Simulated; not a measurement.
**PtS2 under a change: Pt → Hg**

Consider PtS2 in the CdI2 type structure (space group P-3m1, No. 164; a = 3.552 Å, c = 5.128 Å; layered, stacked along the Cartesian z axis).

It is then changed as follows: Hg takes the place of Pt on all its sites; the structure is relaxed again.

Calculations: unnamed code, r2SCAN+rVV10, PAW, cutoff 500 eV, no spin-orbit coupling. Γ-centred 14×14×10 mesh, Fermi–Dirac width 0.05 eV, for the changed cell.

The volume per atom grows by 0.81 Å³ to 19.49 Å³ and the density shrinks by 0.16 g/cm³, from 7.68 g/cm³ to 7.52 g/cm³. The lattice parameter a rises by 0.2802 Å (3.552 Å → 3.833 Å) and the c/a ratio decreases by 0.2441 to 1.199. The space group is still P-3m1 (No. 164) and the band gap goes from 0.80 eV to zero.

Final structure:

```
CELL_PARAMETERS angstrom
      3.83250     0.00000     0.00000
     -1.91625     3.31904     0.00000
      0.00000     0.00000     4.59692
ATOMIC_POSITIONS crystal
  Hg 0.00000 0.00000 0.00000
  S  0.33333 0.66667 0.31261
  S  0.66667 0.33333 0.68739
```

Cost of the whole job for the changed cell (relaxation, final SCF and bands): about 6 core-minutes (a rough figure).

Spin-orbit coupling, missing from the scalar runs, can matter with Pt. Stability against distortions was not tested. As relaxed here, HgS2 is a hypothetical phase, not in the database extracts checked. All final runs are without spin polarisation. HgS2 changed shape or symmetry markedly on relaxing and may have left the parent's structure type.
